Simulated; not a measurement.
The reference is SiC in the wurtzite structure (space group P6_3mc, No. 186; a = 3.076 Å, c = 5.048 Å).

The other end (x = 1) is PtC in the wurtzite structure (space group P6_3mc, No. 186; a hypothetical phase, not in the database extracts checked): 12.72 Å³/atom, gap zero; this end may not be an ambient phase.

The values are results of Kohn–Sham DFT with the PBEsol functional, run with PAW and 420 eV plane waves, scalar-relativistic without spin-orbit coupling, earlier PAW set, not measurements.

Pt replaces a fraction x of Si; each row is one arrangement (x, atoms in the cell, starting space group or random), fully relaxed.

One change was made to it. Results:

| quantity | base | after |
|---|---|---|
| band gap | 2.13 eV | zero |
| volume per atom | 10.34 Å³ | 11.40 Å³ |
| mixing energy (to 0.01 eV only: unlike meshes or grids) (against an end that may be hypothetical) | – | +0.14 eV/atom |

### Question
Which of these changes matches the shifts?
A) x(Pt) = 0.5, 4 atoms, P3m1
B) x(Pt) = 0.5, 8 atoms, Pmn2_1
C) x(Pt) = 0.5, 8 atoms, P3m1
D) x(Pt) = 0.25, 8 atoms, P3m1

### Answer
B, x(Pt) = 0.5, 8 atoms, Pmn2_1. For comparison, the mixing energy in the other runs: x(Pt) = 0.25, 8 atoms, P3m1 gives +0.07 eV/atom; x(Pt) = 0.5, 8 atoms, P3m1 gives +0.06 eV/atom; x(Pt) = 0.5, 4 atoms, P3m1 gives +0.10 eV/atom.

These are small ordered cells, not random alloys; other orderings at the same x differ. No phonon test of stability was made. All final runs are without spin polarisation. PtSi3C4 has a high density of states at the Fermi level and may be magnetic at this level.
